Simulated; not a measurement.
Hypothetical P3_121 InSb: response to strain

Base system: InSb (space group P3_121, No. 152; a = 4.6993 Å, c = 10.2403 Å; a hypothetical phase, not in the database extracts checked). Axes: x lies along a and z along c of the hexagonal cell.

Strains are applied to the cell and any free atomic positions relax; under biaxial strain the out-of-plane vector relaxes too; under stress the whole cell relaxes. Not every case keeps the base's P3_121 symmetry: the biaxial strain and the isotropic strain of +2.40 % end in P6_422, the tension along x ends in C222, and the shear ends in P1. The base is itself very close to P6_422 (In at 0.494 instead of 0.5), and at isotropic strains of +0.54 % and +0.66 % the atoms kept the base's fractional coordinates. The step to P6_422 may thus reflect how tightly the atoms were relaxed, not a transition driven by strain.

Calculations: PBE, scalar-relativistic without spin-orbit coupling.

Notes on the quantities. pressure: mean of the normal stresses, compression positive; energy relative to the base: free energy F.

```csv
case,pressure,energy relative to the base,volume per atom
base,0.0 GPa,0 meV/atom,32.64 Å³
"biaxial strain +1.11 %, plane normal [001], relaxed out of plane",-0.4 GPa,–,33.03 Å³
isotropic strain +0.54 %,?,?,33.17 Å³
isotropic strain +0.66 %,-0.8 GPa,+1.5 meV/atom,33.29 Å³
isotropic strain +2.40 %,-2.4 GPa,+19 meV/atom,35.05 Å³
uniaxial strain ε_zz = −4.38 %,1.4 GPa,+11 meV/atom,31.21 Å³
tensor shear ε_xz = +1.18 %,0.0 GPa,+1.2 meV/atom,32.64 Å³
"uniaxial stress, 3 GPa tension along x",–,+25 meV/atom,33.65 Å³
```

Q: Some entries are withheld; estimate them.

A: 
- isotropic strain +0.54 %, pressure: -0.6 GPa
- isotropic strain +0.54 %, energy relative to the base: +1.0 meV/atom

Without a gap, meshes like the base's 12×12×5 leave anisotropic stresses uncertain by several tenths of a GPa, and small strain energies with them. Beyond what the load breaks, stability against distortions was not tested. The final runs are not spin-polarised.
